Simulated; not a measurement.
# Stackings of MgSe at PBE and r2SCAN

All are tetrahedral stackings, from zinc blende (3C) to wurtzite (2H); bulk MgSe normally takes the rock-salt structure, which is not compared here. Both levels on the PBE geometries; meshes leave errors of the order of half a meV per atom.

Methods: PBE (plane waves to 420 eV, PAW); r2SCAN (plane waves to 500 eV, PAW); HSE06 (plane waves to 420 eV, PAW). Geometries and values that name no level are of the first. Spin–orbit coupling is left out; PBE gaps are too small against experiment. HSE06 ran on meshes of its own (6×6×1, 6×6×2, 6×6×3); its edges and gaps are taken over the mesh and over extra points off it, mostly where PBE has its edges.

```csv
"polytype (h, c layers)",hexagonality (%),"E − E(3C), PBE (meV/atom)","E − E(3C), r2SCAN (meV/atom)"
6H (hcchcc),33,-1.7,-1.8
4H (hchc),50,-2.5,-2.7
7H (hcchhch),57,-2.9,-3.0
7H (hccchhh),57,-2.9,-3.0
8H (hchhhchh),75,-3.8,-4.0
2H (hh),100,-5.2,(withheld)
```

Q: Fill in the missing entries.

A: 
- 2H (hh), E − E(3C), r2SCAN (meV/atom): -5.4
